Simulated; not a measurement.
Start of a relaxation of (Si)2/(GaP)4 zinc blende (110) superlattice on Si:

```yaml
crystal:
  lattice:
    - [3.86904, 0.00000, 0.00000]
    - [0.00000, 5.46735, 0.00000]
    - [0.00000, 0.00000, 11.70332]
  atoms:
    - { symbol: Si, position: [0.00000, 0.00000, 0.00000] }
    - { symbol: Si, position: [0.50000, 0.25000, 0.00000] }
    - { symbol: Si, position: [0.50000, 0.50000, 0.16530] }
    - { symbol: Si, position: [0.00000, 0.75000, 0.16530] }
    - { symbol: Ga, position: [0.00000, 0.00000, 0.33162] }
    - { symbol: P, position: [0.50000, 0.25000, 0.33162] }
    - { symbol: Ga, position: [0.50000, 0.50000, 0.49897] }
    - { symbol: P, position: [0.00000, 0.75000, 0.49897] }
    - { symbol: Ga, position: [0.00000, 0.00000, 0.66632] }
    - { symbol: P, position: [0.50000, 0.25000, 0.66632] }
    - { symbol: Ga, position: [0.50000, 0.50000, 0.83368] }
    - { symbol: P, position: [0.00000, 0.75000, 0.83368] }
```

Calculation: PBE (plane waves to 420 eV, PAW). Scalar-relativistic, without spin–orbit coupling. Its k-point mesh 6×5×2, Fermi–Dirac width 0.01 eV.

Held fixed: cell quantities a, b, angles; free forces relaxed under 0.02 eV/Å.

Q: What does it relax into, and how much energy is released?

A: The energy falls by 0.149 eV, and the end has space group Pmn2_1, which the start had and the run cannot lower.

```yaml
crystal:
  lattice:
    - [3.86904, 0.00000, 0.00000]
    - [0.00000, 5.46735, 0.00000]
    - [0.00000, 0.00000, 11.68470]
  atoms:
    - { symbol: Si, position: [0.00000, 0.98024, 0.99912] }
    - { symbol: Si, position: [0.50000, 0.22833, 0.00194] }
    - { symbol: Si, position: [0.50000, 0.48024, 0.16618] }
    - { symbol: Si, position: [0.00000, 0.72833, 0.16336] }
    - { symbol: Ga, position: [0.00000, 0.00078, 0.32777] }
    - { symbol: P, position: [0.50000, 0.25856, 0.33221] }
    - { symbol: Ga, position: [0.50000, 0.51557, 0.49824] }
    - { symbol: P, position: [0.00000, 0.76651, 0.50012] }
    - { symbol: Ga, position: [0.00000, 0.01557, 0.66706] }
    - { symbol: P, position: [0.50000, 0.26651, 0.66518] }
    - { symbol: Ga, position: [0.50000, 0.50078, 0.83752] }
    - { symbol: P, position: [0.00000, 0.75856, 0.83309] }
```
